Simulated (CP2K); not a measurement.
CP2K 2026.2, DFT, PBE, Gaussian and plane waves, DZVP-MOLOPT bases, GTH-PBE potentials: a series of growing systems, each on 16 ranks. The k mesh and basis are held over the series and aren't claimed converged, least of all for the small cells.

| Item | Result |
|---|---|
| task | scf |
| basis | Si=DZVP-MOLOPT-SR-GTH-q4 C=DZVP-MOLOPT-SR-GTH-q4 |
| GLOBAL/RUN_TYPE | ENERGY_FORCE |
| GLOBAL/PRINT_LEVEL | LOW |
| QS/METHOD | GPW |
| QS/EPS_DEFAULT | 1e-12 |
| MGRID/CUTOFF | 400 Ry |
| MGRID/REL_CUTOFF | 50 Ry |
| SCF/SCF_GUESS | ATOMIC |
| SCF/EPS_SCF | 1e-06 |
| SCF/MAX_SCF | 25 |
| SCF/OT/MINIMIZER | DIIS |
| SCF/OT/PRECONDITIONER | FULL_SINGLE_INVERSE |
| SCF/OUTER_SCF/MAX_SCF | 12 |
| SCF/OUTER_SCF/EPS_SCF | 1e-06 |
| GLOBAL/PREFERRED_DIAG_LIBRARY | ELPA (default) |
| SCF/OT/ALGORITHM | STRICT (default) |
| SCF/OT/N_HISTORY_VEC | 7 (default) |
| MGRID/NGRIDS | 4 (default) |

Hardware: AMD EPYC (Zen 5), 96 cores on 1 socket, no SMT, 12 L3 cache groups.

Each time is the median wall time of two to five repeats, run one at a time on the otherwise empty machine; start-up is included. Processes are pinned to neighbouring cores unless said otherwise. The times hold for this build (conda-forge: MPICH, OpenMP, OpenBLAS, FFTW, ScaLAPACK, ELPA, COSMA, DBCSR on BLAS). Scratch files lie in a memory file system.

Measured:

```tsv
system	basis functions	SCF steps (line-search steps included)	wall time	peak memory
3C-SiC, atoms displaced (Si4C4), 8 atoms	104	73	4.9 s	3.0 GiB
3C-SiC, atoms displaced (Si8C8), 16 atoms	208	64	6.0 s	3.1 GiB
3C-SiC, atoms displaced (Si16C16), 32 atoms	416	48	8.2 s	3.3 GiB
```

Still to run:

| system | basis functions |
|---|---|
| 3C-SiC, atoms displaced (Si32C32), 64 atoms | 832 |
| 3C-SiC, atoms displaced (Si48C48), 96 atoms | 1248 |
| 3C-SiC, atoms displaced (Si72C72), 144 atoms | 1872 |

Q: How long do the larger ones take, and how steeply does the time grow?

A: The two largest measured give a power of ln(8.2/6.0) / ln(32/16) = 0.45 in the count of atoms; the table sets what it predicts beside the runs.

```
system                                        time by that power  SCF steps (line-search steps included)  wall time  peak memory
--------------------------------------------  ------------------  --------------------------------------  ---------  -----------
3C-SiC, atoms displaced (Si32C32), 64 atoms                 11 s                                      44       14 s      4.3 GiB
3C-SiC, atoms displaced (Si48C48), 96 atoms                 13 s                                      41       19 s      4.1 GiB
3C-SiC, atoms displaced (Si72C72), 144 atoms                16 s                                      58       40 s      5.8 GiB
```

From the smallest system to the largest the time grows as the power 0.7 of the count of atoms; from step to step the powers are 0.3, 0.5, 0.8, 0.8, 1.8.
